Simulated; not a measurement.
The reference is PbTe in the rock salt structure (space group Fm-3m, No. 225; a = 6.569 Å). Axes: x, y, z lie along the cube axes.

Method: PBE (plane waves to 420 eV, PAW, no spin-orbit coupling), earlier PAW set.

For the base:

| Quantity | Result |
|---|---|
| Smallest direct gap | 0.83 eV |

Perturbation: tensor shear ε_yz = +1.66 % (engineering shear γ = 0.0332); the atoms relax in the strained cell.

**Question.** What does the calculation give for the energy relative to the base, stress and smallest direct gap after the change?

**Answer.** The energy rises by 1.7 meV/atom; the stress (xx, yy, zz, yz, xz, xy; compression positive) amounts to (-0.01, 0.01, 0.01, -0.47, 0.00, 0.00) GPa; the smallest direct gap drops by 0.026 eV (0.83 eV → 0.81 eV).

With Pb and Te present, leaving out spin-orbit coupling can change the band edges. No phonon test of stability was made.

The program is a code for electronic structure.
